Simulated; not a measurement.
Start from Cu in the fcc (Cu type) structure (space group Fm-3m, No. 225; a = 3.577 Å; relaxed with 0.1 eV smearing). Axes: x, y, z lie along the cube axes.

All numbers come from r2SCAN (plane waves to 500 eV, PAW, no spin-orbit coupling).

Strains are applied to the cell and any free atomic positions relax; under biaxial strain the out-of-plane vector relaxes too.

One change was made to it. Results:

```csv
quantity,base,after
energy relative to the base (free energy F),0 meV/atom,+1.1 meV/atom
```

**Question.** What was done to the base?
A) biaxial strain −0.50 %, plane normal [001], relaxed out of plane
B) biaxial strain −1.50 %, plane normal [001], relaxed out of plane
C) biaxial strain −2.00 %, plane normal [001], relaxed out of plane
D) biaxial strain −1.00 %, plane normal [001], relaxed out of plane
E) biaxial strain −2.50 %, plane normal [001], relaxed out of plane

**Answer.** D, biaxial strain −1.00 %, plane normal [001], relaxed out of plane. The shortest interatomic distance lies in the strained plane and falls with it, from 2.529 Å to 2.504 Å. In the other runs: biaxial strain −1.50 %, plane normal [001], relaxed out of plane gives 2.491 Å; biaxial strain −0.50 %, plane normal [001], relaxed out of plane gives 2.517 Å; biaxial strain −2.50 %, plane normal [001], relaxed out of plane gives 2.466 Å; biaxial strain −2.00 %, plane normal [001], relaxed out of plane gives 2.479 Å.

Whether these cells are dynamically stable was not tested. All final runs are without spin polarisation.

The program is a quantum-chemistry and plane-wave code.
